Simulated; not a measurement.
Checking a run of the program on the (001) slab of Ru (cut from a parent of space group no. 194; 4 atoms in the cell). The aim is a self-consistent single point with DFT, PBE, plane waves, PAW files.

Cell that was meant: a = 2.6442 Å, b = 2.6442 Å, c = 22.4022 Å, α = 90.00°, β = 90.00°, γ = 120.00°.

Part of the input:

Input:
```yaml
  xc: pbe
  pseudopotentials: { paw: { folder: ./paw }, kind: paw }
efield:
  axis: 1
  dipole_correction: true
scf:
  occupations: { method: methfessel_paxton, width: 0.1 eV }
```

The program printed (abridged):

```
   [... lines left out ...]
Bands: 39, of which v1, the nominal top of the filled ones, is band 32 counted from 1 (31 counted from 0)
Symmetry: 2 space group operations
k-points: 36 of 121 (time reversal used)
Initial density: superposition of atomic densities (neutral atoms: chi_scale 0, normalization atom)
Initial wavefunctions: pseudopotential atomic-orbital guess
Eigensolver: davidson
Functional: x = pbe(κ = 0.804, μ = 0.2195149727645171), c = pbe(β = 0.06672455060314922)
SCF iter   1: F=—  HF=-23515.247603 eV  |F-HF|=—  |Δ(HF+E_count)|=         —  Δρ=7.34e-2  dr2=1.05e1  ethr=3.10e-3  p=0.000 e·Å  D=1.19e-14 V/Å  ΔV_dip=-0.00 eV  dr2_dipole=9.58e-9  V_vac-E_F(+/−)=-3.53/-2.83 eV  ⟨swp⟩=8.3  Hψ=6482  notcnv=0
all-band conjugate gradients solve this SCF's bands
efield: sawtooth ramp at fractional position 0.9500 (placed from the atoms, in the widest stretch of the axis that holds none …
   [... lines left out ...]
WARN: efield: at this solve's end the planar-averaged density reaches 6.43e-1 e/Å³ inside the ramp window [0.5133, 0.4867] (bound 1e-5 e/Å³) …
SCF 1 converged in 9 iterations: F = -23512.781917 eV  dr2 = 9.18e-8
Stability not checked (fill_not_monotonic)
Free energy (F): -23512.781917 eV
Internal energy: -23512.782392 eV  (E = F + TS)
E sigma→0 (E₀):  -23512.782036 eV
Entropy (-TS):   0.000475 eV (0.119 meV/atom)
Fermi energy:    6.361033 eV
Dipole field:    D = -0.000001 V/Å  (p = -0.000001 e·Å, saw-weighted, corrected)
Work function:   Φ+ = withheld (plateau slope 7.5e0 eV/Å)   Φ− = withheld (plateau slope 7.5e0 eV/Å)
   [... lines left out ...]
Levels:          The Fermi level and band energies are counted from a zero that moves with the ramp; work functions are not
   [... lines left out ...]
--- Forces (eV/Å), atoms counted from 1 ---
  atom   1  Ru     0.00001813     0.00001047    -0.56840746
  atom   2  Ru     0.00000135     0.00000078     0.09186631
  atom   3  Ru     0.00001231     0.00000711    -0.09186357
  atom   4  Ru    -0.00000447    -0.00000258     0.56840665
```

Question: Can these results be used? Check the input.

Answer: The free energy and forces can be used, but the run gives no work function. The input holds a dipole correction along a periodic direction, which can do harm: the correction puts a jump of the potential into the vacuum, so its axis must be the surface normal. Here the slab has next to no dipole, so the energy and forces were spared, but both work functions were withheld, since the potential has no flat plateau along an axis that runs within the slab. The run converged in 9 iterations, and against the sound input the free energy hardly moves (within 1 meV/atom) and the largest force stays at 0.568 eV/Å.

An input that runs soundly differs in these lines (not the only fix; some lines may just follow from the change or write a value another way):
```diff
-  axis: 1
+  axis: 3
```

With that input, the run converged in 9 iterations: free energy E − TS (on the zero of these files) -23512.7819 eV; Fermi level (on the code's own zero) 6.36 eV; largest force (vector length) 0.568 eV/Å (DFT, PBE, plane waves, PAW files).

On the sound input: the starting cell comes from a database of computed structures (which also holds hypothetical and non-ambient phases and stackings), without a prior relaxation at this level. The slab is cut from that crystal, and its faces are unrelaxed. Its lattice was rescaled in the plane by a random factor within 2.5 % of one. Spin polarisation is off.
